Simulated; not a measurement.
Consider this model of amorphous Ni₂₄Al₂₄. The frame is taken from the quench, at a set temperature of 300 K (mean kinetic temperature of the stretch 307 K), run with the CHGNet potential and a short-range wall. The volume is set by the preparation, not predicted. It is a model cell: composition and starting density were chosen by hand, and all elements were melted together. Levels lie close to the Fermi energy in this frame, and no moments were tried. The stretch lasted under a few ps.

```
CELL_PARAMETERS angstrom
      8.75901     0.00000     0.00000
      0.00000     8.75901     0.00000
      0.00000     0.00000     8.75901
ATOMIC_POSITIONS crystal
  Ni 0.17693 0.35551 0.95066
  Ni 0.68725 0.55559 0.66697
  Ni 0.45441 0.25109 0.89355
  Ni 0.16696 0.88316 0.57925
  Ni 0.19481 0.04716 0.04983
  Ni 0.68026 0.15272 0.08160
  Ni 0.77165 0.01825 0.48956
  Ni 0.30606 0.78567 0.95910
  Ni 0.91190 0.99094 0.14227
  Ni 0.27326 0.17452 0.54041
  Ni 0.27087 0.42415 0.70020
  Ni 0.93940 0.49118 0.00599
  Ni 0.62945 0.76032 0.47337
  Ni 0.03769 0.91905 0.85238
  Ni 0.78169 0.28718 0.56920
  Ni 0.22161 0.72662 0.31832
  Ni 0.71698 0.34686 0.85791
  Ni 0.79405 0.67982 0.17819
  Ni 0.56533 0.23457 0.36339
  Ni 0.11442 0.60636 0.52795
  Ni 0.04499 0.33221 0.46613
  Ni 0.11337 0.27928 0.20331
  Ni 0.54046 0.69652 0.08608
  Ni 0.56931 0.80084 0.76007
  Al 0.95374 0.43678 0.73357
  Al 0.70877 0.06519 0.78481
  Al 0.00737 0.09395 0.62780
  Al 0.75072 0.66053 0.91146
  Al 0.16427 0.01187 0.32572
  Al 0.48089 0.99358 0.54193
  Al 0.67428 0.42698 0.11698
  Al 0.84264 0.80276 0.65931
  Al 0.31297 0.40185 0.40896
  Al 0.85695 0.20839 0.30310
  Al 0.27539 0.05422 0.78470
  Al 0.46777 0.52648 0.87586
  Al 0.28791 0.54238 0.12859
  Al 0.94530 0.80625 0.38395
  Al 0.06005 0.76468 0.08849
  Al 0.51359 0.31781 0.62271
  Al 0.38246 0.69792 0.57998
  Al 0.66723 0.91955 0.25445
  Al 0.14096 0.66401 0.79387
  Al 0.49437 0.97132 0.98943
  Al 0.37816 0.22355 0.16633
  Al 0.99139 0.50692 0.27453
  Al 0.66914 0.49679 0.40374
  Al 0.95039 0.19229 0.96239
```

The numbers are results of PBE, scalar-relativistic without spin-orbit coupling (plane waves to 420 eV, PAW), not measurements. Sampling: one k-point at (1/4, 1/4, 1/4); Fermi-Dirac width 0.1 eV; no spin polarisation. One k-point is coarse where levels lie close to the Fermi energy, as here: forces can move by some tenths of an eV/Å on a denser mesh.

**Question.** What static pressure (without the ions' kinetic part) does the frame have on this sampling and cutoff?

**Answer.** -4.58 GPa

**Question.** Which atoms bear the largest forces, and how large is the r.m.s. force component?

**Answer.** Ni21 (1.35 eV/Å along [0.12, -0.14, 0.98]), Ni18 (1.28 eV/Å along [0.32, -0.18, 0.93]), Al33 (1.20 eV/Å along [-0.40, 0.88, -0.27]), Ni1 (1.18 eV/Å along [0.71, -0.11, -0.70]), Al27 (1.10 eV/Å along [-0.63, 0.75, -0.19]), Al41 (1.07 eV/Å along [-0.02, -1.00, -0.06]), Al42 (1.03 eV/Å along [-0.55, 0.33, -0.76]), Al46 (0.93 eV/Å along [0.09, 0.96, 0.26]). The r.m.s. component is 0.40 eV/Å.
